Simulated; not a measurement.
## Carrier doping in SrHfO3

The parent structure is SrHfO$_{3}$ in the cubic perovskite structure (space group Pm-3m, No. 221; a = 4.1058 Å).

Carriers are added at fixed cell with a uniform background; the Fermi–Dirac width is that of 300 K.

Computed with DFT with PBEsol, PAW potentials and a 420 eV plane-wave cutoff, no spin-orbit coupling. All runs are non-spin-polarised; magnetic states, which heavy hole doping of O 2p bands can favour, were not tried.

Notes on the quantities. Fermi level from band edge: Fermi level relative to the doped band's edge (positive inside the band; to 0.05 eV).

```
case                      Fermi level from band edge  gap between the host's bands
------------------------  --------------------------  ----------------------------
undoped                                            –                       3.72 eV
electrons 3.0×10^21 cm⁻³                    +0.50 eV                       3.82 eV
electrons 5.0×10^21 cm⁻³                    +0.75 eV                       3.88 eV
electrons 7.0×10^21 cm⁻³                    +0.85 eV                       3.92 eV
electrons 2.0×10^22 cm⁻³                    +1.35 eV                       4.06 eV
holes 3.0×10^21 cm⁻³                        +0.10 eV                       3.87 eV
holes 5.0×10^21 cm⁻³                        +0.15 eV                       3.97 eV
holes 7.0×10^21 cm⁻³                        +0.20 eV                       4.06 eV
holes 2.0×10^22 cm⁻³                        +0.40 eV                       4.66 eV
```

Charged cell with a jellium background: band edges are those of the host's band count, energies are not comparable with the neutral cell, and many-body gap narrowing is missing. Spin-orbit coupling, missing from the scalar runs, can matter with Hf. Stability against distortions was not tested. Many cubic perovskites are stable only at high temperature; tilts and polar distortions were not tested.
